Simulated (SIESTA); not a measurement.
SIESTA run on MgCu4Sn (P1, 6 atoms in the cell): self-consistent single point.

Method: GGA PBEsol, numerical atomic orbitals TZP, PseudoDojo PBEsol standard norm-conserving potentials (rewritten from UPF to PSML) (SIESTA).

The change in words: atoms moved at random. Reference geometry:
```xyz
6
Lattice="0.0000 3.4504 3.4504 3.4504 0.0000 3.4504 3.4504 3.4504 0.0000" Properties=species:S:1:pos:R:3 pbc="T T T"
Mg     5.1756     5.1756     5.1756
Cu     2.5912     4.3095     4.3095
Cu     4.3095     4.3095     2.5912
Cu     4.3095     2.5912     4.3095
Cu     2.5912     2.5912     2.5912
Sn     0.0000     0.0000     0.0000
```

Reference input (self-consistent single point, DFT, GGA PBEsol, numerical atomic orbitals TZP, PseudoDojo PBEsol standard norm-conserving potentials (rewritten from UPF to PSML)): XC.functional = GGA; XC.authors = PBEsol; potentials = PseudoDojo PBEsol standard; PAO.BasisSize = TZP; PAO.EnergyShift = 0.01 Ry; MeshCutoff = 350 Ry; kgrid.MonkhorstPack = 9 9 9; OccupationFunction = FD; ElectronicTemperature = 1160.45 K; MaxSCFIterations = 150; SCF.Mixer.Method = Pulay; SCF.Mixer.Weight = 0.25. This run's input differs from it in these lines:

```diff
@@ -19,8 +19,8 @@
 %block AtomicCoordinatesAndAtomicSpecies
-     5.175564000    5.175564000    5.175564000  1
-     2.591232376    4.309519624    4.309519624  2
-     4.309519624    4.309519624    2.591232376  2
-     4.309519624    2.591232376    4.309519624  2
-     2.591232376    2.591232376    2.591232376  2
-     0.000000000    0.000000000    0.000000000  3
+     5.195524425    5.172579425    5.134387213  1
+     2.622451378    4.307487353    4.337622937  2
+     4.286522868    4.303170932    2.548340752  2
+     4.330325391    2.618624911    4.327188999  2
+     2.557556706    2.568190765    2.605620444  2
+    -0.015305868    0.007021515    0.023914556  3
 %endblock AtomicCoordinatesAndAtomicSpecies
```

Log, with long lists cut:

```
        iscf     Eharris(eV)        E_KS(eV)     FreeEng(eV)     dDmax    Ef(eV) dHmax(eV)
   scf:    1   -23785.404764   -24187.063612   -24187.243176  4.505149  2.987991 48.900692
   scf:    2   -24327.391054   -24361.987350   -24362.022597  3.418878 -2.440914 10.079247
   scf:    3   -24374.208612   -24369.300713   -24369.335682  0.232046 -2.145591  4.428446
   scf:    4   -24367.088529   -24369.629863   -24369.670994  0.312282 -1.753866  3.624012
   scf:    5   -24369.540160   -24370.330847   -24370.368406  0.197336 -2.171245  1.749801
   [... 4 lines left out ...]
   scf:   10   -24370.544354   -24370.544378   -24370.583284  0.001115 -2.074171  0.022375
   scf:   11   -24370.544384   -24370.544395   -24370.583319  0.000936 -2.072563  0.001051
   scf:   12   -24370.544394   -24370.544394   -24370.583319  0.000025 -2.072646  0.000075
   scf:   13   -24370.544394   -24370.544394   -24370.583319  0.000002 -2.072652  0.000018
SCF Convergence by DM+H criterion
max |DM_out - DM_in|         :     0.0000023997
max |H_out - H_in|      (eV) :     0.0000184054
SCF cycle converged after 13 iterations

Using DM_out to compute the final energy and forces

siesta: E_KS(eV) =           -24370.5444

siesta: E_KS - E_eggbox =    -24370.5444

siesta: Atomic forces (eV/Ang):
     1   -0.160483    0.059713    0.350875
     2   -0.139021    0.066523   -0.188730
     3   -0.071812   -0.134258    0.147631
     4   -0.059666   -0.098965   -0.279378
     5    0.277215    0.200544    0.198558
     6    0.154389   -0.068644   -0.225944
   Tot    0.000621    0.024914    0.003014
   Max    0.350875
   Res    0.180166    sqrt( Sum f_i^2 / 3N )
   Max    0.350875    constrained

   [... lines left out ...]
siesta: FreeEng =    -24370.583319
   [... lines left out ...]
siesta:    -0.022260    0.001968   -0.000431
siesta:     0.001968   -0.022181   -0.001772
siesta:    -0.000431   -0.001772   -0.020270

siesta: Cell volume =         82.154105 Ang**3

siesta: Pressure (static):
siesta:                Solid            Molecule  Units
siesta:           0.00023493          0.00024434  Ry/Bohr**3
siesta:           0.02157033          0.02243456  eV/Ang**3
siesta:          34.55947360         35.94412169  kBar
```

The run converged in 13 iterations. Against the reference run the free energy rises by 4.9 meV/atom, the pressure goes from 3.20 to 3.46 GPa and the largest force goes from 0.022 to 0.396 eV/Å.

The starting cell comes from a database of computed structures (which also holds hypothetical and non-ambient phases and stackings), without a prior relaxation at this level. Its lattice was rescaled by a random factor within 2.5 % of one. For this run, on top of that: atoms moved at random. Spin polarisation is off. Values carry the incompleteness of an atom-centred basis. With a pressure of about 3 GPa the cell is away from its equilibrium volume at this level.

Cost on one core of a shared machine: roughly 90 s.
